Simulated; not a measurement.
Ni on the Si site + C vacancy in 4H silicon carbide (the name describes the start): one set of geometries, relaxed with PBE, evaluated (PAW, plane waves to 420 eV, 500 eV under r2SCAN) with PBE, r2SCAN.

Cell and caveats: 96-site cell; 2×2×2 shifted k-points; start: the Si(k) site; C(h) 1.89 Å away; charged states image-corrected; no Hubbard U; not converged in cell size; relaxed from one start, so a lower configuration may exist; flagged in the runs: a host whose relaxation on this sampling wasn't shown to rest.

```
quantity                                                                         PBE      r2SCAN
------------------------------------------------------------------------------  ----  ----------
host gap (eV)                                                                   2.23  (withheld)
ε(0/−1) above the VBM (eV)                                                      0.74  (withheld)
neutral formation energy against graphite, fcc Ni, ferromagnetic, silicon (eV)  5.46  (withheld)
largest moment on one atom at charge 0 (μB)                                     0.54  (withheld)
largest moment on one atom at charge −1 (μB)                                    0.17  (withheld)
```

Task: Given the lower rungs, what does r2SCAN give?

Result: 
- host gap (eV), r2SCAN: 2.59
- ε(0/−1) above the VBM (eV), r2SCAN: 0.96
- neutral formation energy against graphite, fcc Ni, ferromagnetic, silicon (eV), r2SCAN: 6.07
- largest moment on one atom at charge 0 (μB), r2SCAN: 0.68
- largest moment on one atom at charge −1 (μB), r2SCAN: 0.22

The program is a first-principles code.
